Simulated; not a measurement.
Worked example: self-consistent single point of Lu (P1, 4 atoms in the cell) in the unnamed code.

Method of the run: PBE (plane waves, PAW; the unnamed code).

The change in words: atoms moved at random. Reference geometry:
```
Lu
1.0
    3.42453     0.00000     0.00000
   -1.71227     2.96573     0.00000
    0.00000     0.00000    11.01846
Lu
4
Direct
  0.00000   0.00000   0.00000
  0.00000   0.00000   0.50000
  0.33333   0.66667   0.25000
  0.66667   0.33333   0.75000
```

Reference input (self-consistent single point, DFT, PBE, plane waves, default PAW files): kpoints.mp_grid.grid = 8 8 2; hamiltonian.xc = pbe; hamiltonian.pseudopotentials = {kind: paw} (the program's default PAW files); scf.occupations.method = gaussian; scf.occupations.width = 0.1 eV. This run's input differs from it in these lines:

Unnamed-code input:
```diff
@@ -6,6 +6,6 @@
   atoms:
-    - { symbol: Lu, position: [0.000000, 0.000000, 0.000000] }
-    - { symbol: Lu, position: [0.000000, 0.000000, 0.500000] }
-    - { symbol: Lu, position: [0.333333, 0.666667, 0.250000] }
-    - { symbol: Lu, position: [0.666667, 0.333333, 0.750000] }
+    - { symbol: Lu, position: [-0.011116, 0.010396, -0.002123] }
+    - { symbol: Lu, position: [-0.003101, -0.022432, 0.499142] }
+    - { symbol: Lu, position: [0.336761, 0.663965, 0.252658] }
+    - { symbol: Lu, position: [0.677455, 0.348071, 0.750324] }
 kpoints:
```

The program printed (abridged):

```
SCF iter   1: F=—  HF=-58929.624797 eV  |F-HF|=—  |Δ(HF+E_count)|=         —  Δρ=2.14e-3  dr2=6.39e-3  ethr=1.77e-3  ⟨swp⟩=7.0  Hψ=15408  notcnv=0
all-band conjugate gradients solve this SCF's bands
preconditioner: auto → Kerker (q_TF=auto, 2.678 Å⁻¹)
SCF iter   2: F=—  HF=-58929.610954 eV  |F-HF|=—  |Δ(HF+E_count)|=   1.38e-2  Δρ=1.95e-3  dr2=3.90e-3  ethr=6.39e-6  ⟨swp⟩=3.0  Hψ=10817  notcnv=0  defer=31
   [... lines left out ...]
SCF iter   7: F=—  HF=-58929.607352 eV  |F-HF|=—  |Δ(HF+E_count)|=   6.55e-6  Δρ=1.88e-5  dr2=2.91e-7  ethr=6.79e-9  ⟨swp⟩=3.0  Hψ=9361  notcnv=0  defer=31
SCF iter   8: F=—  HF=-58929.607352 eV  |F-HF|=—  |Δ(HF+E_count)|=   3.09e-7  Δρ=6.81e-6  dr2=4.21e-8  ethr=1.00e-10  ⟨swp⟩=13.6  Hψ=27691  notcnv=0
SCF iter   9: F=—  HF=-58929.607351 eV  |F-HF|=—  |Δ(HF+E_count)|=   1.65e-7  Δρ=2.75e-6  dr2=7.92e-9  ethr=4.21e-11  ⟨swp⟩=6.3  Hψ=21153  notcnv=0
SCF iter  10: F=-58929.607351 eV  HF=-58929.607351 eV  |F-HF|=5.84e-8  |Δ(HF+E_count)|=   1.22e-8  Δρ=3.72e-6  dr2=1.68e-8  ethr=7.92e-12  ⟨swp⟩=6.4  Hψ=19780  notcnv=0
SCF 1 converged in 10 iterations: F = -58929.607351 eV  dr2 = 1.68e-8
Free energy (F): -58929.607351 eV
Internal energy: -58929.577082 eV  (E = F + TS)
E sigma→0 (E₀):  -58929.592216 eV
Entropy (-TS):   -0.030270 eV (-7.567 meV/atom)
Fermi energy:    14.380913 eV
--- Forces (eV/Å), atoms counted from 1 ---
  atom   1  Lu     0.08570120    -0.00127858     0.16678382
  atom   2  Lu    -0.00552418     0.11154795     0.11363182
  atom   3  Lu    -0.03618872    -0.02486190    -0.19565565
  atom   4  Lu    -0.04398892    -0.08540745    -0.08476100
--- Stress (GPa, compression-positive) ---
        1.257994      -0.013250       0.022672
       -0.013250       1.346015      -0.006987
        0.022672      -0.006987       1.568971
  P = ⅓ Tr σ = 1.3910 GPa (13.910 kbar)
  The stress holds the Pulay correction. Without it, at fixed plane waves, as pw.x and ABINIT print it: P = 1.3475 GPa
```

The run converged in 10 iterations. Against the reference run the free energy goes up by 3.5 meV/atom, the pressure moves little (1.36 to 1.39 GPa) and the largest force goes from 0.000 to 0.201 eV/Å.

The starting cell was generated: these elements placed on a structure prototype, without a prior relaxation; it need not be a known phase or ordering of this composition. Its lattice was rescaled by a random factor within 2.5 % of one. For this run, on top of that: atoms moved at random. The unnamed code's pressure includes its estimate of the finite-basis (Pulay) stress.

Cost on one core of a shared machine: roughly 60 s.
